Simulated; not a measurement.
monolayer 1H MoS2: the defect W on the Mo site

Computed with PBE, PAW (plane waves to 420 eV). Details: 48-site cell; 3×3×1 Γ-centred k-points; start: the Mo site; no spin–orbit coupling; not converged in cell size.

Neighbours after relaxation, in Å: of the W atom: S 2.41, S 2.41, S 2.41, S 2.41, S 2.41, S 2.41.

Formation energies E_f are those of the neutral cell. Chemical conditions: S-rich (Δμ(Mo) = -2.70 eV, Δμ(W) = -2.52 eV, bounded by bulk 2H WS2; only phases computed here count, gases as isolated molecules at 0 K). Reference phases: Mo: bcc Mo, W: bcc W.

| charge | moment (μB) | point group | largest move off a lattice site (Å) | E_f, S-rich (eV) |
|---|---|---|---|---|
| 0 | not spin-polarised | D3h | 0.01 | -0.02 |

Point groups are those of the whole cell at tolerances of 0.03 and 0.1 Å ("near" where only the looser one holds); none is given for unsettled states.

All states together cost around 40 core-minutes (rough).
